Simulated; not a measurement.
Gap of an H-capped wurtzite SiC nanowire along [0001], 48 atoms a period besides the caps at several levels, all on one geometry.

Levels: PBE (plane waves to 420 eV, PAW); r2SCAN (plane waves to 500 eV, PAW); HSE06. Unmarked values and the geometry are of the first. Mesh 1×1×6. No spin polarisation. Periodic along z alone, with about 11 Å of vacuum beside it. An idealised model, cut from the bulk lattice. Only distortions within the start's symmetry and period were free. HSE06 ran on a 1×1×4 mesh and at PBE's edge points.

| level | gap (eV) |
|---|---|
| PBE | 3.45 |
| r2SCAN | 3.87 |
| HSE06 | ? |

### Question
What belongs in the gaps?

### Answer

- HSE06, gap (eV): 4.45
